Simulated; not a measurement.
Starting structure for the (100) surface of germanium, 1 pair of surface atoms bonded, Ga on one of 2 surface atoms (three bonds, no cap there), H on every dangling bond elsewhere (bottom of the slab: built like the top, H on every dangling bond, free).

```
CELL_PARAMETERS angstrom
      8.14587     0.00000     0.00000
      0.00000     4.07294     0.00000
      0.00000     0.00000    32.00000
ATOMIC_POSITIONS crystal
  Ge 0.34679 0.00000 0.29750
  Ge 0.65321 0.00000 0.29750
  Ge 0.25000 0.50000 0.34250
  Ge 0.75000 0.50000 0.34250
  Ge 0.50000 0.50000 0.38750
  Ge 0.00000 0.50000 0.38750
  Ge 0.50000 0.00000 0.43250
  Ge 0.00000 0.00000 0.43250
  Ge 0.75000 0.00000 0.47750
  Ge 0.25000 0.00000 0.47750
  Ge 0.75000 0.50000 0.52250
  Ge 0.25000 0.50000 0.52250
  Ge 0.00000 0.50000 0.56750
  Ge 0.50000 0.50000 0.56750
  Ge 0.00000 0.00000 0.61250
  Ge 0.50000 0.00000 0.61250
  Ge 0.25000 0.00000 0.65750
  Ge 0.75000 0.00000 0.65750
  Ga 0.34679 0.50000 0.70250
  Ge 0.65321 0.50000 0.70250
  H  0.29356 0.00000 0.25035
  H  0.70644 0.00000 0.25035
  H  0.70644 0.50000 0.74965
```

All values below come from PBE (plane waves to 420 eV, PAW).

Model: 23-atom slab, 16.0 Å thick at the start with caps and adatoms, 4x7x1 mesh, Fermi-Dirac 0.025 eV, dipole correction, 4 atoms held, the rest relaxed; held to the start's symmetry, so lower structures may exist; no spin, no spin-orbit, no U. Held atoms (counted from 1): 9, 10, 11, 12.

Task: Which atoms move most when this structure relaxes, how far, and what energy is gained?

Result: the energy falls by 0.95 eV. It is one candidate, not shown to be the stable structure of the face. Moves over a fifth of the largest (Å, atoms counted from 1):

```tsv
atom	Δx	Δy	Δz
Ga19	0.21	0.00	-0.52
H23	0.28	0.00	-0.20
H21	-0.12	0.00	0.22
Ge20	0.18	0.00	-0.15
H22	0.11	0.00	0.21
Ge1	-0.02	0.00	0.17
Ge2	0.02	0.00	0.17
Ge5	0.00	0.00	0.13
Ge3	0.12	0.00	0.00
Ge6	0.00	0.00	-0.12
Ge4	-0.11	0.00	-0.01
```

Path of the relaxation:

```json
[
 {"step": "1", "E − E_final (eV)": "0.948", "largest force component (eV/Å)": "1.227"},
 {"step": "2", "E − E_final (eV)": "0.239", "largest force component (eV/Å)": "0.873"},
 {"step": "3", "E − E_final (eV)": "0.064", "largest force component (eV/Å)": "0.510"},
 {"step": "4", "E − E_final (eV)": "0.029", "largest force component (eV/Å)": "0.564"},
 {"step": "5", "E − E_final (eV)": "0.002", "largest force component (eV/Å)": "0.061"},
 {"step": "6", "E − E_final (eV)": "0.002", "largest force component (eV/Å)": "0.061"},
 {"step": "7", "E − E_final (eV)": "0.000", "largest force component (eV/Å)": "0.026"},
 {"step": "8", "E − E_final (eV)": "0.000", "largest force component (eV/Å)": "0.012"}
]
```
